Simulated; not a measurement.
**Li under a change: uniaxial strain ε_zz = −1.50 %**

Start from Li in the bcc (W type) structure (space group Im-3m, No. 229; a = 3.435 Å; relaxed with 0.1 eV smearing). Axes: x, y, z lie along the cube axes.

It is then changed as follows: the cell is compressed by 1.50 % along z with no lateral relaxation; the atoms relax in the strained cell.

All numbers come from PBE, without spin-orbit coupling. Settings: 27×27×27 k-points, 0.1 eV Fermi–Dirac smearing.

```json
[
 {"quantity": "volume per atom", "base": "20.27 Å³", "changed": "19.96 Å³", "shift": "-0.304 Å³"},
 {"quantity": "shortest interatomic distance", "base": "2.975 Å", "changed": "2.960 Å", "shift": "-0.015 Å"},
 {"quantity": "energy relative to the base (free energy F)", "base": "0 meV/atom", "changed": "+0.2 meV/atom", "shift": "+0.2 meV/atom"},
 {"quantity": "band gap", "base": "zero", "changed": "zero", "shift": "–"},
 {"quantity": "stress (xx, yy, zz, yz, xz, xy; compression positive)", "base": "–", "changed": "(0.2, 0.2, 0.2, 0.0, 0.0, 0.0) GPa", "shift": "–"}
]
```

Final structure:

```
CELL_PARAMETERS angstrom
     -1.71759     1.71759     1.69182
      1.71759    -1.71759     1.69182
      1.71759     1.71759    -1.69182
ATOMIC_POSITIONS crystal
  Li 0.00000 0.00000 0.00000
```

Cost of the whole job for the changed cell (relaxation, final SCF and bands): roughly 14 core-seconds.

Stability against distortions was not tested.
